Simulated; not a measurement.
## MoS2: Mo → C

Start from MoS2 in the 3R-MoS2 type structure (space group R3m, No. 160; a = 3.1752 Å, c = 18.5848 Å (hexagonal axes); layered, stacked along the Cartesian z axis).

Now apply this change: every Mo is replaced by C, then cell and atoms are relaxed.

Method: r2SCAN+rVV10 (plane waves to 500 eV, PAW, spin-orbit coupling left out). Settings: 19×19×19 k-points, 0.05 eV Fermi–Dirac smearing, for the changed cell.

The density shrinks by 2.10 g/cm³ to 2.81 g/cm³ and the c/a ratio rises by 1.557, from 5.853 to 7.410. The space group stays R3m (No. 160) and the shortest interatomic distance shrinks by 0.5777 Å (2.403 Å → 1.826 Å). The band gap becomes zero (base: 1.02 eV).

Final structure:

```yaml
crystal:
  lattice:
    - [1.37980, 0.79663, 6.81642]
    - [-1.37980, 0.79663, 6.81642]
    - [0.00000, -1.59326, 6.81642]
  atoms:
    - { symbol: C, position: [0.96745, 0.96745, 0.96745] }
    - { symbol: S, position: [0.77532, 0.77532, 0.77532] }
    - { symbol: S, position: [0.59053, 0.59053, 0.59053] }
```

Cost of the whole job for the changed cell (relaxation, final SCF and bands): very roughly 40 core-minutes.

Stability against distortions was not tested. As relaxed here, CS2 is a hypothetical phase, not in the database extracts checked. All final runs are without spin polarisation. CS2 changed shape or symmetry markedly on relaxing and may have left the parent's structure type.

The program is a code for electronic structure.
